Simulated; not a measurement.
A thermal frame of MoSi2 (C11b type), cell Si36Mo18, begun in the crystal structure [in the run: it stayed crystalline; mean temperature 1137 K (target 1150 K); density 6.00 g/cm³, volume +4 % from the start crystal's], from MD with PBE at 1150 K. Computed with r2SCAN (plane waves, PAW).

```
Item                                              Result
-----------------  -------------------------------------
plane-wave cutoff                                 500 eV
k-points               2x2x2 mesh shifted by half a step
Fermi-Dirac width                               0.099 eV
spin               not polarised; no spin-orbit coupling
```

A check of the k-sampling: on the last frame of the same run a denser mesh moved the PBE forces by 0.040 eV/Å rms, the static pressure by 0.09 GPa and the free energy by 2 meV/atom.

```xyz
54
Lattice="9.7512 0.0000 0.0000 0.0000 9.7671 0.0000 0.0000 0.0000 7.9547" Properties=species:S:1:pos:R:3:forces:R:3 pbc="T T T"
Si    1.6929    1.3221    1.1741  -0.069   0.196  -0.676
Si   -0.1223   -0.3489    2.3910   0.887  -0.664   1.150
Si   -0.2912   -0.1922    5.0890   1.567  -0.428   0.033
Si    1.7127    1.1729    6.5222  -0.632   0.399   0.116
Mo   -0.0898   -0.3448   -0.2492   1.879   0.369   0.553
Mo    1.6703    1.3463    3.8600  -2.041  -0.110  -0.320
Si    1.7348    4.6054    1.2240  -0.412   0.035  -0.370
Si    0.0455    2.9957    2.4955  -0.315   0.114   0.343
Si   -0.0218    2.8569    5.0350  -0.204   0.791   0.921
Si    1.5747    4.6945    6.7066   0.526  -1.228  -1.312
Mo    0.1367    2.7618   -0.0458  -0.708   2.890  -1.641
Mo    1.6596    4.6600    3.7822  -0.202  -1.569   0.145
Si    1.5935    7.7448    1.0844  -0.070   1.061   0.849
Si   -0.2203    6.1548    2.6230   2.224   1.015  -1.768
Si    0.2023    6.1485    5.0761  -1.606   0.644   0.884
Si    1.7503    7.8381    6.4390  -1.432   1.356   0.351
Mo   -0.0191    6.2763   -0.1465  -0.240  -1.625  -0.445
Mo    1.5442    7.8044    3.7670   1.379   1.921   0.231
Si    5.1535    1.2738    1.1076  -1.472   0.649   0.336
Si    2.9997   -0.0664    2.5650   2.434  -2.437  -0.988
Si    3.3897   -0.2553    5.1220  -0.837  -0.294  -0.202
Si    4.9679    1.4298    6.6367   0.082  -0.116  -1.803
Mo    3.4173   -0.3211   -0.0981  -2.048   1.115  -0.940
Mo    4.9110    1.2698    3.7764  -1.009   1.231  -0.239
Si    4.8873    4.6314    1.1919  -0.016   0.269  -0.475
Si    3.4366    2.9821    2.4632  -0.965  -0.413   0.222
Si    2.9940    2.8787    5.1065   1.936   1.519   0.863
Si    4.7378    4.7704    6.6420   1.302  -1.108  -2.284
Mo    3.4451    2.9232   -0.2191  -2.931   0.879   1.738
Mo    4.7770    4.6060    3.7884   1.119   0.987  -0.096
Si    4.8444    7.8406    1.1610   0.200  -0.081   0.331
Si    3.2272    6.3543    2.5923  -0.011  -0.445  -0.612
Si    3.1164    6.3408    5.1766   1.477  -1.054  -1.071
Si    5.0474    8.0977    6.5001  -1.561  -2.149   0.381
Mo    3.2548    6.3560   -0.2327  -0.617  -1.298   1.703
Mo    4.9256    7.8707    3.7484  -0.161   0.181   0.909
Si    8.3351    1.2759    1.2142  -1.250   0.865  -0.629
Si    6.5030   -0.2814    2.4050   0.258  -0.462   1.284
Si    6.3145   -0.2429    5.2008   1.982   0.921  -1.993
Si    8.0142    1.3680    6.4618   1.032   0.764  -0.140
Mo    6.6581   -0.2098   -0.2554  -2.212  -0.605   1.457
Mo    7.9433    1.4423    3.8318   2.283  -1.026  -0.850
Si    8.0798    4.7237    1.1520   0.528  -0.992  -0.540
Si    6.3908    3.0194    2.4847   0.960  -0.016   0.029
Si    6.3068    3.1199    4.9992   0.885  -0.721   1.523
Si    8.1573    4.6347    6.4856   0.048  -0.024  -0.397
Mo    6.5872    3.1809   -0.2424  -0.721  -1.809   1.398
Mo    8.1581    4.6391    3.8596  -0.765  -0.813  -0.198
Si    8.0108    7.8320    0.9850   0.943   0.326   1.160
Si    6.5451    6.1224    2.4977  -0.828   1.052   0.680
Si    6.4250    6.4177    5.1431  -0.171  -1.401  -0.869
Si    8.1525    7.6439    6.3145   0.961   1.333   1.003
Mo    6.4132    6.3122   -0.1973   1.138  -0.295   0.292
Mo    8.2000    7.8418    3.7785  -2.523   0.301  -0.025
```

```yaml
free energy on this k-sampling (the code's own zero, frozen cores included): -112439.7 eV
static pressure (no kinetic part): -4.78 GPa
rms_force_component: 1.114 eV/Å
largest_force: 3.58 eV/Å on atom 20
```

Static stress tensor (GPa, compression positive):
```
-4.04  -0.74  -0.06
-0.74  -4.03   0.08
-0.06   0.08  -6.26
```
